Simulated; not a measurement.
An unnamed-code run: Sn4Pt with a change (Sn → Sb); PBEsol in the unnamed code (plane waves to 420 eV, PAW, no spin-orbit coupling).

Input:

Unnamed-code input:
```yaml
crystal:
  lattice:
    - [3.1696024239, -6.0674111153, 0]
    - [3.1696024239, 6.0674111153, 0]
    - [0, 0, 6.4234031595]
  atoms:
    - { symbol: Sb, position: [0.9561478035, 0.7024278706, 0.1656444481] }
    - { symbol: Sb, position: [0.0438521965, 0.2975721294, 0.1656444481] }
    - { symbol: Sb, position: [0.7024278706, 0.9561478035, 0.8343555519] }
    - { symbol: Sb, position: [0.2975721294, 0.0438521965, 0.8343555519] }
    - { symbol: Sb, position: [0.5438521965, 0.7975721294, 0.3343555519] }
    - { symbol: Sb, position: [0.4561478035, 0.2024278706, 0.3343555519] }
    - { symbol: Sb, position: [0.7975721294, 0.5438521965, 0.6656444481] }
    - { symbol: Sb, position: [0.2024278706, 0.4561478035, 0.6656444481] }
    - { symbol: Pt, position: [0.5, 0.5, 0] }
    - { symbol: Pt, position: [0, 0, 0.5] }
basis: { ecutwfc: 420, ecutrho_ratio: 4, xc_grid: 2, fft_grid_basis: typed }
kpoints: { mp_grid: { grid: [8, 8, 7] } }
hamiltonian:
  xc: pbesol
  dispersion: none
  pseudopotentials: { kind: paw }
scf: { occupations: { method: fermi_dirac, width: 0.05 }, convergence: { dr2_threshold: 0.000000001 } }
output: { forces: true, stress: true }
checkpoint: { write: state.ck, write_every: 1000 }
```

Output:

```
WARN dft: RAYON_NUM_THREADS=4 ignored (pool sized by the plan → 4); use --threads N
Pseudopotentials: kind: paw
Pseudopotential: Sb, paw, valence charge 15
Pseudopotential: Pt, paw, valence charge 18
Functional definition: PBEsol
Crystal: 10 atoms, lattice volume = 247.061 Å³
Basis set: ecut = 420 eV, 4851 PW (Γ), exchange–correlation on 96×96×90 points (8 copies of the dense FFT grid, shifted against one another)
Bands: 88, of which v1, the nominal top of the filled ones, is band 78 counted from 1 (77 counted from 0)
Symmetry: 8 space group operations
Space group: Ccce (ITA 68), of the structure as read, at distance tolerance 6.3e-5 Å
k-points: 84 of 448
PAW frozen core: Sb, regenerated for the run's functional, and the local potential with it
PAW frozen core: Pt, regenerated for the run's functional, and the local potential with it
Initial density: superposition of atomic densities (neutral atoms: chi_scale 0, normalization atom), corrected by the library's trained network
Initial wavefunctions: pseudopotential atomic-orbital guess
Eigensolver: davidson
Functional: x = pbesol(κ = 0.804, μ = 0.12345679012345678), c = pbesol(β = 0.046)
SCF iter   1: F=—  HF=-76033.278821 eV  |F-HF|=—  |Δ(HF+E_count)|=         —  Δρ=5.09e-3  dr2=5.86e-2  ethr=1.77e-3  ⟨swp⟩=6.4  Hψ=27997  notcnv=0  defer=15
all-band conjugate gradients solve this SCF's bands
preconditioner: auto → Kerker (q_TF=auto, 2.527 Å⁻¹)
SCF iter   2: F=—  HF=-76033.268503 eV  |F-HF|=—  |Δ(HF+E_count)|=   1.03e-2  Δρ=2.40e-3  dr2=1.26e-2  ethr=3.75e-5  ⟨swp⟩=2.4  Hψ=12807  notcnv=0  defer=57
SCF iter   3: F=—  HF=-76033.266118 eV  |F-HF|=—  |Δ(HF+E_count)|=   2.38e-3  Δρ=4.50e-4  dr2=6.97e-4  ethr=8.05e-6  ⟨swp⟩=3.0  Hψ=14268  notcnv=0  defer=57
SCF iter   4: F=—  HF=-76033.266026 eV  |F-HF|=—  |Δ(HF+E_count)|=   9.20e-5  Δρ=9.78e-5  dr2=5.13e-5  ethr=4.47e-7  ⟨swp⟩=2.0  Hψ=9559  notcnv=0  defer=57
SCF iter   5: F=—  HF=-76033.266025 eV  |F-HF|=—  |Δ(HF+E_count)|=   5.52e-7  Δρ=4.07e-5  dr2=8.69e-6  ethr=3.29e-8  ⟨swp⟩=3.0  Hψ=15752  notcnv=0  defer=57
SCF iter   6: F=—  HF=-76033.265915 eV  |F-HF|=—  |Δ(HF+E_count)|=   1.11e-4  Δρ=1.27e-5  dr2=8.57e-7  ethr=5.57e-9  ⟨swp⟩=2.0  Hψ=13158  notcnv=0  defer=57
SCF iter   7: F=—  HF=-76033.265915 eV  |F-HF|=—  |Δ(HF+E_count)|=   7.53e-8  Δρ=4.30e-6  dr2=1.05e-7  ethr=5.49e-10  ⟨swp⟩=2.0  Hψ=8456  notcnv=0  defer=57
SCF iter   8: F=—  HF=-76033.265915 eV  |F-HF|=—  |Δ(HF+E_count)|=   1.09e-8  Δρ=1.19e-6  dr2=6.97e-9  ethr=6.75e-11  ⟨swp⟩=2.0  Hψ=9279  notcnv=0  defer=57
SCF iter   9: F=-76033.265915 eV  HF=-76033.265915 eV  |F-HF|=1.16e-10  |Δ(HF+E_count)|=  5.38e-10  Δρ=3.25e-7  dr2=5.26e-10  ethr=1.00e-12  ⟨swp⟩=5.0  Hψ=25540  notcnv=0
SCF 1 converged in 9 iterations: F = -76033.265915 eV  dr2 = 5.26e-10
SCF converged after 9 iterations
Free energy (F): -76033.265915 eV
Harris-Foulkes:  -76033.265915 eV  (|F-HF|=1.16e-10)
Internal energy: -76033.220720 eV  (E = F + TS)
E sigma→0 (E₀):  -76033.243317 eV
Entropy (-TS):   -0.045195 eV (-4.519 meV/atom)
Fermi energy:    13.046519 eV
--- Per-component energies (eV) ---
  E_band       = -1656.647354
  E_kinetic    = 2939.888402
  E_local      = -16519.237418  (includes V_loc(G=0)·N_el)
  E_nonlocal   = 3316.434131
  E_hartree    = 7259.372067
  E_xc         = -1624.895225
  E_vxc        = -1383.246119  (∫ρ·V_xc dr)
  E_paw        = -54626.988616  (= ΣΔE_a)
  E_vpaw       = -4529.229459  (= ΣTr[D̂ρ^β])
  E_aug_tail   = 0.000359  (compensation charges beyond the density's cutoff)
  E_ewald      = -16781.023239
  E_core_change = 3.228818  (= ΣΔE_core)
  E_smearing   = -0.045195  (= −TS)
  E_closure    = 0.000000  (closes the sum)
  Σ components = -76033.265915   (vs F -76033.265915, Δ=0.00e0)
  [band-id]    e_kinetic+e_local+e_nonlocal+2·e_hartree+e_vxc+e_vpaw+e_augmentation_tail = -1656.645968   (vs E_band -1656.647354, Δ=1.39e-3)
--- Forces (eV/Å), atoms counted from 1 ---
  atom   1  Sb     0.00066289     0.00013722    -0.00072521
  atom   2  Sb    -0.00066289    -0.00013722    -0.00072521
  atom   3  Sb     0.00066289    -0.00013722     0.00072521
  atom   4  Sb    -0.00066289     0.00013722     0.00072521
  atom   5  Sb    -0.00066289    -0.00013722     0.00072521
  atom   6  Sb     0.00066289     0.00013722     0.00072521
  atom   7  Sb    -0.00066289     0.00013722    -0.00072521
  atom   8  Sb     0.00066289    -0.00013722    -0.00072521
  atom   9  Pt     0.00000000     0.00000000     0.00000000
  atom  10  Pt     0.00000000     0.00000000     0.00000000
  max |Σ_I F_I| component: 1.26e-17 eV/Å
--- Stress (GPa, compression-positive) ---
        0.004665       0.000000       0.000000
        0.000000       0.003868       0.000000
        0.000000       0.000000       0.001240
  P = ⅓ Tr σ = 0.0033 GPa (0.033 kbar)
  The stress holds the Pulay correction. Without it, at fixed plane waves, as pw.x and ABINIT print it: P = -0.0427 GPa
  The stress includes an estimate of the error left by incomplete SCF convergence (largest component -0.0002 GPa).
--- Band table ---
  band table: none
```

Whether these cells are dynamically stable was not tested. All final runs are without spin polarisation. The cell was made from Sn4Pt by this change: Sn → Sb; the result is a hypothetical phase, not in the database extracts checked.
